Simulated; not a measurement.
## Pressure series in KNbO3

The parent structure is KNbO3 in the cubic perovskite structure (space group Pm-3m, No. 221; a = 3.9962 Å).

Cell and atoms are relaxed at each pressure.

Levels (PAW): r2SCAN (500 eV, no spin-orbit coupling); HSE06 (420 eV, no spin-orbit coupling).

Band gaps by level, all at the geometries relaxed with r2SCAN:

```tsv
case	r2SCAN	HSE06
base	1.95 eV	2.83 eV
pressure −2 GPa	1.92 eV	2.80 eV
pressure −1 GPa	1.94 eV	2.81 eV
pressure 0.9 GPa	1.96 eV	2.84 eV
pressure 4.5 GPa	2.00 eV	2.89 eV
pressure 15 GPa	2.10 eV	3.00 eV
pressure 22.5 GPa	2.17 eV	3.07 eV
pressure 30 GPa	2.22 eV	3.13 eV
```

Single points use the geometry relaxed with r2SCAN. HSE06 gaps are upper bounds (no full band path). Load acts through the strain it causes; cell and atoms are relaxed under it. Stability against distortions was not tested. Competing high-pressure phases were not computed. Many cubic perovskites are stable only at high temperature; tilts and polar distortions were not tested. This is not the structure that KNbO3 has at room temperature and ambient pressure.
